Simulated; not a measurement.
A computed series for Al2O3: response to strain

Start from Al2O3 in the corundum structure (space group R-3c, No. 167; a = 4.774 Å, c = 13.015 Å (hexagonal axes)). Axes: x lies along a and z along c of the hexagonal cell.

Strains are applied to the cell and any free atomic positions relax.

All numbers come from PBEsol, spin-orbit coupling left out.

Notes on the quantities. energy relative to the base: free energy F.

| uniaxial strain ε_zz (%) | energy relative to the base (meV/atom) |
|---|---|
| 0 | 0.0 |
| 0.75 | 0.7 |
| 1.5 | ? |
| 2.25 | 6.2 |
| 3 | 10.9 |

Question: Fit ΔE = Aε² + Bε³ (ε in %) to the rows shown and predict the withheld row.

Answer: Least squares on the printed values gives A = 1.26 and B = -0.018 meV/atom (largest residual 0.0 meV/atom); this predicts 2.8 meV/atom, and the run gives 2.8 meV/atom, in agreement.

No phonon test of stability was made.
